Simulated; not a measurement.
**A computed series for HfC: response to strain and stress**

Base system: HfC in the rock salt structure (space group Fm-3m, No. 225; a = 4.651 Å; relaxed with 0.1 eV smearing). Axes: x, y, z lie along the cube axes.

Atoms relax in every strained cell; under biaxial strain the out-of-plane vector relaxes, under stress the whole cell.

All numbers come from PBE, PAW, 420 eV (no spin-orbit coupling).

Task: Which space group does the crystal have under each of these?
A) isotropic strain −0.45 %
B) 2 GPa uniaxial tension along z
C) uniaxial strain ε_xx = −3.41 %

Result: 2 GPa uniaxial tension along z: I4/mmm (No. 139); uniaxial strain ε_xx = −3.41 %: I4/mmm (No. 139); isotropic strain −0.45 %: Fm-3m (No. 225)

Relaxations keep the symmetry that start and load share; stability was not tested.
